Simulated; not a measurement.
Surface energy of the (11-20) surface of hexagonal WC in its 1x1 cell (cut with top plane C + W, bottom plane C + W), outermost plane spacing 1.46 Å in the ideal cut, worked from total energies, which count from the potentials' own zero.

These are PBEsol, at the PBE geometry (plane waves to 420 eV, PAW) values and carry that method's errors.

Slab: 16 atoms, C8W8, 10.2 Å thick at the start (thin: gaps and levels are the slab's own); k 13x8x1, smearing 0.1 eV, dipole-corrected; single point; on the structure that PBE left under its start's symmetry; no spin, no spin-orbit, no U.

| quantity | value |
|---|---|
| slab, C8W8 | -84022.3319 eV |
| bulk cell, CW, on the slab's in-plane mesh | -10503.7165 eV |
| area of one face | 14.408 Å² |

### Question
What surface energy follows, as the mean over the slab's two faces?

### Answer
the slab holds N = 8 bulk cells, so E(slab) − N·E(bulk) = 7.400 eV. Divided by 2A = 28.82 Å² this is 256.8 meV/Å², and with 1 eV/Å² = 16.02 J/m², γ = 4.11 J/m².
